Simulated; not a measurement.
A calculation on CdI2 (P6₃mc, No. 186; start mp-28248; the layered 4H polytype, a measured phase) returned lattice constant a 4.242 Å, lattice parameter c 13.657 Å, equilibrium volume per atom 35.47 Å³/atom.

**Question.** Which level of theory produced these numbers?
A) PBEsol
B) PBE-D3(BJ)
C) LDA
D) PBE

**Answer.** B, PBE-D3(BJ)

The others give: LDA 4.164 Å, 13.308 Å, 33.30 Å³/atom; PBEsol 4.221 Å, 13.950 Å, 35.88 Å³/atom; PBE 4.330 Å, 15.497 Å, 41.93 Å³/atom.

Unless a cell is named, each level is at its own relaxed cell (LDA 33.30, PBE 41.93, PBE-D3(BJ) 35.47, PBEsol 35.88 Å³/atom).

Caveats: the relaxation could not lower the start's symmetry, so the cell can be a saddle point above a distorted one (LDA, PBEsol, PBE, PBE-D3(BJ)). The program's density-functional and Hartree–Fock values are scalar-relativistic unless marked +SOC, with PAW data made under PBE.

A start named mp-… is a Materials Project structure.
